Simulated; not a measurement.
# bcc Mo (1 1 0) on silicon (0 0 1), 2 Sb added to 5 surface sites at each interface (film strained to the substrate, faces as cut)

A periodic stack without vacuum, bcc Mo (1 1 0) on silicon (0 0 1), 2 Sb added to 5 surface sites at each interface (film strained to the substrate, faces as cut): substrate slab Si60, film Mo50Sb4, surface cells [[0, -1], [5, 1]] and [[3, 1], [8, 6]], film strained by +1.2 and +4.6 %, faces Si/Si and Mo/Mo as cut (like faces can put a slab off its formula).

The start was prepared with a machine-learned potential, and the result is one local minimum, with the in-plane cell held and forces under 0.04 eV/Å; the film can end far from its bulk form.

Computed with PBE (plane waves to 420 eV, PAW). No spin–orbit coupling; the runs are not spin-polarised. Its k-point mesh 6×2×1, Fermi–Dirac width 0.05 eV.

| Property | Value |
|---|---|
| interface area | 74.8 Å² |
| period | 28.36 Å |
| gaps between the outermost planes at the two interfaces | -0.48 and 0.23 Å |
| Mo–Si contacts across the interfaces within 1.22 times the sum of covalent radii | 25, mean 2.65 Å |
| Sb–Si contacts across the interfaces within 1.22 times the sum of covalent radii | 11, mean 2.79 Å |
| hole barrier (PBE) | 0.27 eV |
| electron barrier (PBE) | 0.34 eV |

```
CELL_PARAMETERS angstrom
      5.46980     0.00046    -0.04903
      8.20528    13.67436     0.15561
     -0.48342     1.19546    28.39274
ATOMIC_POSITIONS crystal
  Si 0.01535 0.01784 0.04411
  Si 0.18909 0.20517 0.05446
  Si 0.37021 0.45177 0.05472
  Si 0.53742 0.64156 0.04388
  Si 0.77639 0.82954 0.04328
  Si 0.24145 0.08463 0.99473
  Si 0.27427 0.33058 0.03709
  Si 0.27999 0.58683 0.99448
  Si 0.69057 0.72937 0.99281
  Si 0.82950 0.94255 0.99306
  Si 0.52508 0.01144 0.14382
  Si 0.70770 0.21620 0.14603
  Si 0.91088 0.41757 0.14590
  Si 0.09065 0.62374 0.14390
  Si 0.30900 0.81720 0.14644
  Si 0.63317 0.11302 0.09701
  Si 0.79429 0.32253 0.09919
  Si 0.95243 0.53358 0.09713
  Si 0.17983 0.73066 0.09598
  Si 0.40697 0.91579 0.09598
  Si 0.04416 0.00594 0.24195
  Si 0.24147 0.20358 0.24123
  Si 0.43846 0.40639 0.24146
  Si 0.63400 0.60498 0.24104
  Si 0.83795 0.80671 0.24275
  Si 0.13454 0.10923 0.19192
  Si 0.32488 0.31095 0.19424
  Si 0.51240 0.51315 0.19169
  Si 0.72130 0.71268 0.19489
  Si 0.92744 0.91076 0.19473
  Si 0.57930 0.99244 0.33979
  Si 0.76639 0.19466 0.33738
  Si 0.97104 0.39214 0.33731
  Si 0.15508 0.59741 0.33694
  Si 0.37283 0.79278 0.33901
  Si 0.65607 0.09908 0.28992
  Si 0.85656 0.29867 0.28894
  Si 0.05007 0.49964 0.28925
  Si 0.25304 0.70046 0.28994
  Si 0.45685 0.89998 0.29137
  Si 0.13804 0.97520 0.43634
  Si 0.30753 0.17828 0.43237
  Si 0.48253 0.39183 0.43197
  Si 0.68666 0.57968 0.43344
  Si 0.91647 0.77761 0.43835
  Si 0.18074 0.08783 0.38523
  Si 0.38702 0.28866 0.38647
  Si 0.57475 0.49077 0.38207
  Si 0.78274 0.68807 0.38874
  Si 0.99754 0.88462 0.38891
  Si 0.90792 0.90321 0.53923
  Si 0.64690 0.11557 0.55188
  Si 0.92786 0.39215 0.53778
  Si 0.11495 0.59098 0.53605
  Si 0.48179 0.75003 0.53230
  Si 0.71622 0.05160 0.47830
  Si 0.92286 0.29375 0.47584
  Si 0.08791 0.48129 0.48484
  Si 0.32628 0.66383 0.48674
  Si 0.54838 0.86719 0.49044
  Mo 0.64254 0.38558 0.60855
  Mo 0.03450 0.48216 0.60709
  Mo 0.82755 0.68191 0.60690
  Mo 0.43782 0.58380 0.60669
  Mo 0.63465 0.88026 0.60744
  Mo 0.22897 0.78465 0.60973
  Mo 0.04045 0.97964 0.61231
  Mo 0.85079 0.17782 0.61582
  Mo 0.43448 0.08127 0.61792
  Mo 0.24961 0.27976 0.61179
  Mo 0.06344 0.22458 0.68723
  Mo 0.46125 0.32430 0.68579
  Mo 0.26240 0.52590 0.68255
  Mo 0.86482 0.42609 0.68438
  Mo 0.05934 0.72243 0.68478
  Mo 0.66105 0.62462 0.68392
  Mo 0.46319 0.82017 0.68589
  Mo 0.26330 0.01708 0.69032
  Mo 0.85686 0.91907 0.68714
  Mo 0.66990 0.12112 0.69010
  Mo 0.49096 0.06039 0.76506
  Mo 0.89067 0.16201 0.76379
  Mo 0.68273 0.36641 0.76143
  Mo 0.28503 0.26457 0.76251
  Mo 0.48282 0.56634 0.76168
  Mo 0.08506 0.46617 0.76121
  Mo 0.88555 0.66453 0.76246
  Mo 0.69067 0.86051 0.76487
  Mo 0.28522 0.76359 0.76344
  Mo 0.09315 0.95905 0.76486
  Mo 0.91671 0.90263 0.84398
  Mo 0.32077 0.00026 0.84205
  Mo 0.11129 0.20350 0.83892
  Mo 0.71385 0.10012 0.84028
  Mo 0.91285 0.40951 0.83693
  Mo 0.50710 0.30214 0.83728
  Mo 0.31048 0.50706 0.83824
  Mo 0.10487 0.70626 0.84158
  Mo 0.70924 0.60799 0.83950
  Mo 0.51268 0.80253 0.84349
  Mo 0.34597 0.74554 0.92016
  Mo 0.73743 0.84444 0.92074
  Mo 0.52552 0.04520 0.91861
  Mo 0.13007 0.94226 0.92025
  Mo 0.33000 0.24611 0.91163
  Mo 0.94806 0.13899 0.91283
  Mo 0.73377 0.34664 0.90795
  Mo 0.52240 0.55188 0.91262
  Mo 0.13836 0.44610 0.91167
  Mo 0.94876 0.64388 0.91842
  Sb 0.55236 0.29673 0.53485
  Sb 0.21446 0.05827 0.53671
  Sb 0.68683 0.24942 0.98435
  Sb 0.82665 0.42518 0.98458
```
